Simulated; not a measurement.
**PbSe: response to strain**

The parent structure is PbSe in the rock salt structure (space group Fm-3m, No. 225; a = 6.102 Å). Axes: x, y, z lie along the cube axes.

Strains are applied to the cell and any free atomic positions relax.

Method: plane-wave PAW DFT at the PBEsol level (unnamed code 420 eV), no SOC.

Notes on the quantities. energy relative to the base: free energy F; pressure: mean of the normal stresses, compression positive.

| case | volume per atom | band gap | energy relative to the base | pressure |
|---|---|---|---|---|
| base | 28.39 Å³ | 0.17 eV | 0 meV/atom | 0.00 GPa |
| tensor shear ε_xy = +0.57 % | 28.39 Å³ | 0.11 eV | +0.2 meV/atom | 0.00 GPa |
| tensor shear ε_xy = +1.43 % | 28.39 Å³ | zero | +1.3 meV/atom | 0.0 GPa |
| tensor shear ε_xy = +0.29 % | 28.39 Å³ | 0.14 eV | +0.1 meV/atom | 0.00 GPa |
| tensor shear ε_xy = +2.00 % | 28.38 Å³ | zero | +2.5 meV/atom | 0.0 GPa |
| tensor shear ε_xy = +0.86 % | 28.39 Å³ | 0.09 eV | +0.5 meV/atom | 0.00 GPa |
| tensor shear ε_xy = +1.14 % | 28.39 Å³ | 0.06 eV | +0.8 meV/atom | 0.00 GPa |
| tensor shear ε_xy = +1.71 % | 28.39 Å³ | zero | [?] | 0.0 GPa |

Q: What belongs in the blanks?

A: 
- tensor shear ε_xy = +1.71 %, energy relative to the base: +1.8 meV/atom

The mesh was chosen for an insulator and is coarse for the gapless case. With Pb present, leaving out spin-orbit coupling can change the band edges. Whether these cells are dynamically stable was not tested. All final runs are without spin polarisation. Gaps under 0.05 eV, about the width of the smearing, are given as zero. The zero or small gap of PbSe can change with the level of theory.
